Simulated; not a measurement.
A computed series for Li2O: thickness series

Start from Li2O in the anti-fluorite structure (space group Fm-3m, No. 225; a = 4.626 Å). Axes: x, y, z lie along the cube axes.

Free-standing slabs (3 atom(s) a layer) normal to [111] with 15 Å of vacuum; in-plane cell held at bulk.

Method: DFT with PBE, PAW potentials and a 420 eV plane-wave cutoff, no spin-orbit coupling.

```tsv
variant	change of the spacing d12 from its bulk value of 0.668 Å	band gap	shortest interatomic distance
base	–	4.98 eV	2.003 Å
1 layer	…	…	…
2 layers	-7.5 %	2.89 eV	1.987 Å
3 layers	-7.4 %	2.97 eV	1.987 Å
4 layers	-7.4 %	2.99 eV	1.987 Å
5 layers	-7.4 %	3.00 eV	1.987 Å
6 layers	-7.4 %	3.00 eV	1.987 Å
```

### Question
Fill in the withheld entries from the trend.

### Answer

- 1 layer, change of the spacing d12 from its bulk value of 0.668 Å: -6.1 %
- 1 layer, band gap: 2.62 eV
- 1 layer, shortest interatomic distance: 1.990 Å

No phonon test of stability was made.
